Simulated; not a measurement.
Relaxation of the outer planes of the (111) surface of ScAl3 in its 1x1 cell (cut with top plane 3 Al + Sc, bottom plane 3 Al + Sc), outermost plane spacing 2.37 Å in the ideal cut.

Level of theory: PBE (plane waves to 420 eV, PAW).

Slab: 48 atoms, Al36Sc12, 26.1 Å thick at the start; k 8x8x1, smearing 0.1 eV, dipole-corrected; all atoms relaxed; symmetry of the start imposed; no spin, no spin-orbit, no U.

| plane | atoms | bulk spacing to the next (Å) | relaxed spacing (Å) | change (%) | rumpling (Å) |
|---|---|---|---|---|---|
| 1 | Sc + 3 Al | 2.371 | 2.444 | 3.1 | 0.18 (Al outermost) |
| 2 | Sc + 3 Al | 2.371 | 2.399 | 1.2 | 0.08 (Al outermost) |
